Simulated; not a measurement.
The reference is CdTe in the zinc blende structure (space group F-43m, No. 216).

```xyz
2
Lattice="0.0000 3.2788 3.2788 3.2788 0.0000 3.2788 3.2788 3.2788 0.0000" Properties=species:S:1:pos:R:3 pbc="T T T"
Te     4.9182     4.9182     4.9182
Cd     0.0000     0.0000     0.0000
```

The other end (x = 1) is HgTe in the zinc blende structure (space group F-43m, No. 216): 35.49 Å³/atom, gap zero.

Calculations: DFT with r2SCAN, PAW potentials and a 500 eV plane-wave cutoff, no spin-orbit coupling.

Before the change:

| Quantity | Result |
|---|---|
| Band gap | 1.17 eV |

The change: a fraction x = 0.667 of the Cd sites is given to Hg, ordered in a cell of 6 atoms (starting symmetry Imm2) and fully relaxed.

Starting cell:

```xyz
6
Lattice="0.0000 -3.2839 -3.2839 -6.5677 0.0000 0.0000 3.2839 6.5677 -3.2839" Properties=species:S:1:pos:R:3 pbc="T T T"
Te    -1.6419    -1.6419    -1.6419
Te    -1.6419     1.6419    -4.9258
Te    -4.9258     1.6419    -1.6419
Cd     0.0000     0.0000     0.0000
Hg     0.0000     3.2839    -3.2839
Hg    -3.2839     0.0000    -3.2839
```

Problem. Predict the new band gap, mean first-shell distances and deviation of the volume from the linear.

Solution. The band gap goes from 1.17 eV to zero; the mean first-shell distances amounts to Cd–Te 2.839 Å (end compound 2.840 Å), Hg–Te 2.846 Å (end compound 2.846 Å); the deviation of the volume from the linear (Vegard-type) interpolation comes out as 0.0 %.

Each cell is one ordered arrangement of few atoms, which overstates ordering effects compared with a random alloy. Spin-orbit coupling, missing from the scalar runs, can matter with Hg and Te. No phonon test of stability was made. All final runs are without spin polarisation. Gaps under 0.05 eV, about the width of the smearing, are given as zero. The zero or small gap of CdHg2Te3 and HgTe can change with the level of theory.
